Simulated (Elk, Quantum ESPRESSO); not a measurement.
# HoS₂ (P4/nmm, 6 atoms in the cell) computed with different codes at matched settings

Self-consistent single point.

```
HoS2
1.0
    3.83708     0.00000     0.00000
    0.00000     3.83708     0.00000
    0.00000     0.00000     7.90193
Ho S
2 4
Cartesian
  0.00000   1.91854   5.74241
  1.91854   0.00000   2.15952
  0.00000   0.00000   0.00000
  1.91854   1.91854   0.00000
  0.00000   1.91854   2.91091
  1.91854   0.00000   4.99102
```
Moments meant for the start (each program seeds them in its own way; μB, in the order of the atoms Ho Ho S S S S): 4.0 4.0 0.0 0.0 0.0 0.0.

All programs got the same cell, k-point mesh and kind of occupations, and the same starting moments (in Elk's words: spinpol = true; swidth = 0.00367493 Ha); potentials, basis and cutoffs are each program's usual ones.

```csv
code,model,size of the net moment (μB/atom),cutoff
Elk,"LDA (PW92), all-electron FP-LAPW, Elk's shipped species files, default APW+lo basis",1.27,default
Quantum ESPRESSO,"LDA (PZ), SSSP 1.1.2 efficiency (PBE) pseudopotentials",1.27,50 Ry
```

The spread over the programs that give each value: size of the net moment within 0.00 μB/atom.

The starting cell comes from a database of computed structures (which also holds hypothetical and non-ambient phases and stackings), without a prior relaxation at this level. On Elk's run: Spin-orbit coupling is off. The magnetic order is the one reached from the typed start; others were not searched systematically. With U or open f shells several self-consistent states can exist. The f electrons are in the valence without U or exact exchange, which can misplace them near the Fermi level. Spin-orbit terms, which matter for f shells, are left out. Values depend on the basis (sphere radii, cutoffs, local orbitals), which need not be converged.

The two programs agree on the net moment to the digits shown. What could make such programs differ in general, and what cannot be compared?

Differences can come from the potentials, where these differ, and from what each basis and cutoff leave unconverged. The zero of total energies and Fermi levels follows the potentials and each program's conventions, so they are not compared here. Elk treats all electrons, but the usual bases taken here (sphere radii, linearisation, local orbitals, empty states) were not tested for convergence, so the values are no reference for the others. The same LDA comes in different parametrisations, which differ slightly. Site moments depend on each program's spheres or projections; the total moment of the cell does not.

Left out of this page: unnamed code (with a known weakness of the program); GPAW (failed or unconverged).
